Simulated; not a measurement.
**Zr3N4 with two functionals, biaxial strain −4.66 %, plane normal [001], relaxed out of plane**

Consider Zr₃N₄ (space group I-43d, No. 220; a = 6.783 Å). Axes: x, y, z lie along the cube axes.

(Cell as relaxed with PBE.)

Levels (PAW): PBE (420 eV, no spin-orbit coupling); PBEsol (420 eV, no SOC).

Each level relaxes its own structure.

| base | PBE | PBEsol |
|---|---|---|
| volume per atom | 11.14 Å³ | 10.75 Å³ |
| lattice parameter a | 6.783 Å | 6.703 Å |
| band gap | 0.70 eV | 0.75 eV |

Perturbation: biaxial strain −4.66 %, plane normal [001], relaxed out of plane (Cartesian); in-plane vectors clamped, the third vector and the atoms free.

```csv
quantity,PBE,PBEsol
shift of the gap caused by the change,-0.11 eV,-0.14 eV
out-of-plane strain,+3.45 %,+3.59 %
band gap,0.59 eV,0.62 eV
mean in-plane stress (compression positive),+26.3 GPa,+30.2 GPa
```

PBE's shift of the gap caused by the change lies 0.024 eV above PBEsol's; PBE's out-of-plane strain lies 0.14 % below PBEsol's; PBE's band gap lies 0.03 eV below PBEsol's; PBE's in-plane stress lies 3.9 GPa below PBEsol's. Neither level is exact; PBEsol is the comparison here, not a measurement.

Whether these cells are dynamically stable was not tested.
